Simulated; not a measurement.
```xyz
20
Lattice="4.0664 4.0466 -0.0049 -4.0647 4.0449 -0.0015 -0.0035 -0.0065 8.1850" Properties=species:S:1:pos:R:3 pbc="T T T"
Sr    -0.0234     0.0268    -0.0597
Sr    -0.0206     0.0001     4.1510
Sr     0.0314     4.0711    -0.1053
Sr    -0.0737     4.0474     4.1902
Zr     2.0112     2.0367     2.0432
Ge     2.0095     2.0335     6.1357
Zr    -2.0544     2.0359     2.0449
Zr    -2.0561     2.0327     6.1374
O      1.9684     2.2927    -0.0993
O      2.0540     1.7808     4.1858
O     -2.0401     1.7388    -0.0130
O     -2.0686     2.3331     4.1027
O     -1.6018     4.0626     1.7852
O     -2.1104     4.1373     6.3911
O      1.5595     4.0559     2.2998
O      2.0647     3.9746     5.8788
O     -0.0181     1.5683     2.0783
O      0.0562     2.0947     6.1040
O     -0.0241     6.5503     2.0066
O     -0.1019     6.0172     6.1659
```

The numbers are results of PBE (plane waves to 420 eV, PAW), not measurements. No spin–orbit coupling; PBE gaps are too small against experiment. Its k-point mesh 4×4×3, Fermi–Dirac width 0.01 eV.

Question: Give the composition and order of this alloy cell, and its volume, bond lengths and gap.

Answer: A 20-atom cell of Sr(Zr,Ge)O3 started in the perovskite structure, site fractions Zr 0.750, Ge 0.250, short-range order -0.33 among the nearest mixed sites of the first mixed sublattice (0 is random, a negative value favours unlike neighbours), space group P-1 at the end.
volume per atom: 13.46 Å³
O–Sr bonds (within 1.22 times the sum of covalent radii): 2.824 Å on average, from 2.498 to 3.121 (42)
Sr–Zr bonds (within 1.22 times the sum of covalent radii): 3.539 Å on average, from 3.432 to 3.622 (24)
O–Zr bonds (within 1.22 times the sum of covalent radii): 2.098 Å on average, from 2.057 to 2.158 (18)
Ge–Sr bonds (within 1.22 times the sum of covalent radii): 3.477 Å on average, from 3.440 to 3.492 (8)
PBE gap over the mesh and listed points off it: 3.65 eV
